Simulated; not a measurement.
## A computed series for HfO2: response to strain

The parent structure is HfO$_{2}$ in the fluorite structure (space group Fm-3m, No. 225; a = 5.044 Å).

Strains are applied to the cell and any free atomic positions relax.

Calculations: PBEsol/PAW, without spin-orbit coupling.

Notes on the quantities. energy relative to the base: free energy F.

```json
[
 {"variant": "base", "energy relative to the base": "0 meV/atom", "band gap": "3.69 eV", "volume per atom": "10.69 Å³"},
 {"variant": "isotropic strain −3.00 %", "energy relative to the base": "+79 meV/atom", "band gap": "3.89 eV", "volume per atom": "9.76 Å³"},
 {"variant": "isotropic strain −2.50 %", "energy relative to the base": "+54 meV/atom", "band gap": "3.86 eV", "volume per atom": "9.91 Å³"},
 {"variant": "isotropic strain −2.00 %", "energy relative to the base": "+34 meV/atom", "band gap": "3.82 eV", "volume per atom": "10.06 Å³"},
 {"variant": "isotropic strain −1.50 %", "energy relative to the base": "+19 meV/atom", "band gap": "3.79 eV", "volume per atom": "10.22 Å³"},
 {"variant": "isotropic strain −0.50 %", "energy relative to the base": "+2.1 meV/atom", "band gap": "3.72 eV", "volume per atom": "10.53 Å³"},
 {"variant": "isotropic strain +1.50 %", "energy relative to the base": "+17 meV/atom", "band gap": "3.58 eV", "volume per atom": "11.18 Å³"},
 {"variant": "isotropic strain +2.00 %", "energy relative to the base": "+30 meV/atom", "band gap": "3.55 eV", "volume per atom": "11.35 Å³"},
 {"variant": "isotropic strain +2.50 %", "energy relative to the base": "+46 meV/atom", "band gap": "3.52 eV", "volume per atom": "11.51 Å³"},
 {"variant": "isotropic strain +3.00 %", "energy relative to the base": "+65 meV/atom", "band gap": "3.48 eV", "volume per atom": "11.68 Å³"}
]
```

Spin-orbit coupling, missing from the scalar runs, can matter with Hf. No phonon test of stability was made. This is not the structure that HfO2 has at room temperature and ambient pressure.
